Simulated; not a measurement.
# How the bulk modulus B0 of BN (R3m, No. 160, 2 atoms in the cell; start mp-13150; a measured phase of this formula has another space group) moves with the method

No measured value is used here. The crystal is a stack of flat BN sheets, so B0 mostly reflects the weak binding between them. None of the levels below has a dispersion correction, so none describes that binding reliably.

```
level (code)     value (GPa)  cell (Å³/atom)
---------------  -----------  --------------
LDA            27.9            8.66
PBEsol   (withheld)            9.48
r²SCAN         20.7            9.30
```

Q: What belongs in the gaps?

A: 
- PBEsol, value (GPa): 9.94

LDA, PBEsol, r²SCAN: the bulk modulus is −V dP/dV from two relaxed cells at ±2 % in volume. LDA, PBEsol, r²SCAN: the relaxation could not lower the start's symmetry, so the cell can be a saddle point above a distorted one. Each level is taken at its own relaxed cell. Cutoffs differ between the levels. The program's density-functional and Hartree–Fock values are scalar-relativistic unless marked +SOC, with PAW data made under PBE.

A start named mp-… is a Materials Project structure, which need not be a measured phase.
